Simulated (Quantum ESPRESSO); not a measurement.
Convergence test for LaS (Fm-3m, 2 atoms in the cell)

```yaml
crystal:
  lattice:
    - [0.00000, 2.92700, 2.92700]
    - [2.92700, 0.00000, 2.92700]
    - [2.92700, 2.92700, 0.00000]
  atoms:
    - { symbol: S, position: [0.50000, 0.50000, 0.50000] }
    - { symbol: La, position: [0.00000, 0.00000, 0.00000] }
```

Method of the run: PBEsol, GBRV 1.5 ultrasoft (PBESOL) pseudopotentials (plane waves; Quantum ESPRESSO 7.5).

The starting cell comes from a database of published, mostly measured structures (it also holds non-ambient and calculated ones), without a prior relaxation at this level.

Held fixed: ecutwfc = 40 Ry; ecutrho = 200 Ry; occupations = smearing; smearing = cold; degauss = 0.0099958 Ry; potentials = {S: s_pbesol_v1.4.uspp.F.UPF, La: la_pbesol_v1.uspp.F.UPF}; conv_thr = 1e-10 Ry; mixing_beta = 0.7.

ΔF is the free energy per atom less that of the last row (automatic 24 24 24 0 0 0).

The series runs over K_POINTS = automatic 1 1 1 0 0 0; automatic 2 2 2 0 0 0; automatic 3 3 3 0 0 0; automatic 4 4 4 0 0 0; automatic 5 5 5 0 0 0; automatic 6 6 6 0 0 0; automatic 7 7 7 0 0 0; automatic 8 8 8 0 0 0; automatic 9 9 9 0 0 0; automatic 11 11 11 0 0 0; automatic 13 13 13 0 0 0; automatic 15 15 15 0 0 0; automatic 19 19 19 0 0 0; automatic 24 24 24 0 0 0.

**Question.** From which setting on does the energy stay within 10 meV/atom of the last one?

**Answer.** From K_POINTS = automatic 7 7 7 0 0 0 on; the one before it is off by 14 meV/atom.

**Question.** From which setting on does the pressure stay within 0.5 GPa of the last one?

**Answer.** From K_POINTS = automatic 4 4 4 0 0 0 on; the one before it is off by 0.72 GPa. The value it settles on is -2.1 GPa at this level of theory and with the other settings as held.

```tsv
K_POINTS	ΔF (meV/atom)	pressure (GPa)	k-points	plane waves
automatic 1 1 1 0 0 0	4086.3	24.42	1	1459
automatic 2 2 2 0 0 0	-133.5	-2.66	3	1459
automatic 3 3 3 0 0 0	70.3	-1.38	4	1464
automatic 4 4 4 0 0 0	3.9	-2.04	8	1459
automatic 5 5 5 0 0 0	-6.7	-2.11	10	1459
automatic 6 6 6 0 0 0	-13.8	-2.19	16	1464
automatic 7 7 7 0 0 0	5.2	-2.04	20	1464
automatic 8 8 8 0 0 0	0.64	-2.07	29	1459
automatic 9 9 9 0 0 0	-4.2	-2.14	35	1464
automatic 11 11 11 0 0 0	0.41	-2.11	56	1462
automatic 13 13 13 0 0 0	-0.80	-2.13	84	1463
automatic 15 15 15 0 0 0	-0.28	-2.11	120	1464
automatic 19 19 19 0 0 0	-0.38	-2.12	220	1462
automatic 24 24 24 0 0 0	0.00	-2.11	413	1464
```
